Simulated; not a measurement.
**Zn(O,S): Zn2OS**

A 32-atom cell of Zn(O,S) started in the wurtzite structure, site fractions O 0.500, S 0.500, short-range order 0.00 in the first shell of the mixed sites (0 is random, a negative value favours unlike neighbours), space group Cm at the end.

The mixing enthalpy is taken against the end members in the wurtzite type (which need not be the stable form of ZnS), relaxed in the same cell and mesh.

All values below come from PBE (plane waves to 420 eV, PAW). Spin–orbit coupling is left out; PBE gaps are too small against experiment. Its k-point mesh 4×4×2, Fermi–Dirac width 0.01 eV.

- volume per atom = 15.97 Å³
- S–Zn bonds = 2.323 Å on average, from 2.244 to 2.734 (33)
- O–Zn bonds = 2.072 Å on average, from 1.994 to 2.256 (32)
- mixing enthalpy per site of the mixed sublattice = 203 meV
- departure of the mean lattice parameter from Vegard's line = under 0.15 %, inside the noise of the relaxations
- PBE gap over the mesh and listed points off it = 0.54 eV
- gap bowing from this cell (PBE) = 3.5 eV

```yaml
crystal:
  lattice:
    - [7.15712, 0.01394, -0.00151]
    - [-3.56649, 6.20522, 0.00151]
    - [-0.00250, 0.00144, 11.49561]
  atoms:
    - { symbol: Zn, position: [0.19591, 0.34965, 0.98170] }
    - { symbol: Zn, position: [0.13952, 0.31567, 0.51729] }
    - { symbol: Zn, position: [0.17051, 0.82949, 0.95561] }
    - { symbol: Zn, position: [0.16461, 0.83539, 0.51480] }
    - { symbol: Zn, position: [0.65318, 0.34682, 0.00149] }
    - { symbol: Zn, position: [0.67864, 0.32136, 0.52267] }
    - { symbol: Zn, position: [0.65035, 0.80409, 0.98170] }
    - { symbol: Zn, position: [0.68433, 0.86048, 0.51729] }
    - { symbol: Zn, position: [0.36131, 0.17745, 0.23901] }
    - { symbol: Zn, position: [0.35603, 0.20669, 0.75647] }
    - { symbol: Zn, position: [0.32869, 0.67131, 0.25055] }
    - { symbol: Zn, position: [0.35255, 0.64745, 0.74701] }
    - { symbol: Zn, position: [0.81736, 0.18264, 0.26768] }
    - { symbol: Zn, position: [0.83368, 0.16632, 0.73659] }
    - { symbol: Zn, position: [0.82255, 0.63869, 0.23901] }
    - { symbol: Zn, position: [0.79331, 0.64397, 0.75647] }
    - { symbol: S, position: [0.15914, 0.33029, 0.18424] }
    - { symbol: O, position: [0.16791, 0.33136, 0.69292] }
    - { symbol: S, position: [0.16476, 0.83524, 0.15929] }
    - { symbol: S, position: [0.16458, 0.83542, 0.71788] }
    - { symbol: O, position: [0.66784, 0.33216, 0.18618] }
    - { symbol: O, position: [0.66556, 0.33444, 0.69553] }
    - { symbol: S, position: [0.66971, 0.84086, 0.18424] }
    - { symbol: O, position: [0.66864, 0.83209, 0.69292] }
    - { symbol: S, position: [0.34043, 0.17130, 0.44171] }
    - { symbol: O, position: [0.34940, 0.18999, 0.93178] }
    - { symbol: S, position: [0.33575, 0.66425, 0.45064] }
    - { symbol: O, position: [0.34287, 0.65713, 0.92241] }
    - { symbol: O, position: [0.83145, 0.16855, 0.45685] }
    - { symbol: S, position: [0.83072, 0.16928, 0.93257] }
    - { symbol: S, position: [0.82870, 0.65957, 0.44171] }
    - { symbol: O, position: [0.81001, 0.65060, 0.93178] }
```
